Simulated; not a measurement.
Starting structure for Al on the 1x1 (100) surface of monoclinic HfO2 (cut with top plane 2 O), one in a 1x1 cell, started at the site 'top O'.

Host crystal: monoclinic HfO2, with a band gap (PBE, scalar-relativistic without spin-orbit coupling).

```yaml
crystal:
  lattice:
    - [5.21201, 0.00000, 0.00000]
    - [0.00000, 5.35246, 0.00000]
    - [0.00000, 0.00000, 28.50000]
  atoms:
    - { symbol: O, position: [0.18629, 0.86339, 0.33630] }
    - { symbol: O, position: [0.31371, 0.36339, 0.33630] }
    - { symbol: Hf, position: [0.07292, 0.16028, 0.37287] }
    - { symbol: Hf, position: [0.42708, 0.66028, 0.37287] }
    - { symbol: O, position: [0.73895, 0.90072, 0.39944] }
    - { symbol: O, position: [0.76105, 0.40072, 0.39944] }
    - { symbol: O, position: [0.24321, 0.43921, 0.42373] }
    - { symbol: O, position: [0.25679, 0.93921, 0.42373] }
    - { symbol: Hf, position: [0.55357, 0.17504, 0.45058] }
    - { symbol: Hf, position: [0.94643, 0.67504, 0.45058] }
    - { symbol: O, position: [0.66702, 0.50181, 0.48738] }
    - { symbol: O, position: [0.83298, 0.00181, 0.48738] }
    - { symbol: O, position: [0.16702, 0.67450, 0.51262] }
    - { symbol: O, position: [0.33298, 0.17450, 0.51262] }
    - { symbol: Hf, position: [0.05357, 0.00128, 0.54942] }
    - { symbol: Hf, position: [0.44643, 0.50128, 0.54942] }
    - { symbol: O, position: [0.74321, 0.73711, 0.57627] }
    - { symbol: O, position: [0.75679, 0.23711, 0.57627] }
    - { symbol: O, position: [0.23895, 0.27559, 0.60056] }
    - { symbol: O, position: [0.26105, 0.77559, 0.60056] }
    - { symbol: Hf, position: [0.57292, 0.01603, 0.62713] }
    - { symbol: Hf, position: [0.92708, 0.51603, 0.62713] }
    - { symbol: O, position: [0.68629, 0.31293, 0.66370] }
    - { symbol: O, position: [0.81371, 0.81293, 0.66370] }
    - { symbol: Al, position: [0.68629, 0.31293, 0.73107] }
```

Level of theory: PBE (plane waves to 420 eV, PAW).

Set-up: 25 atoms, 9.3 Å thick at the start under the adsorbate (thin: gaps and levels are the slab's own); mesh 4x4x1; 0.01 eV smearing; dipole correction on; 12 atoms held, the rest relaxed; no symmetry held; spin-polarised, no spin-orbit, no U, no dispersion correction. Held atoms (counted from 1): 1, 2, 3, 4, 5, 6, 7, 8, 9, 10, 11, 12.

Problem. Which atoms move most when this structure relaxes, how far, and what energy is gained?

Solution. the energy falls by 1.06 eV. The run ends with a moment of 0.0 μB a cell, a value that depends on the mesh. At the end it is bonded to 4 Hf + 2 O. In PBE it is, or lies within 0.03 eV of, the lowest of the starts that converged. Moves over a fifth of the largest (Å, atoms counted from 1):

```tsv
atom	Δx	Δy	Δz
Al25	-1.16	1.02	-1.12
O24	-0.61	-0.41	0.17
```

Path of the relaxation:

```tsv
step	E − E_final (eV)	largest force component (eV/Å)
1	1.057	1.841
3	0.758	0.619
6	0.596	0.320
8	0.395	0.421
11	0.166	0.266
13	0.065	0.331
16	0.002	0.154
18	0.000	0.024
```
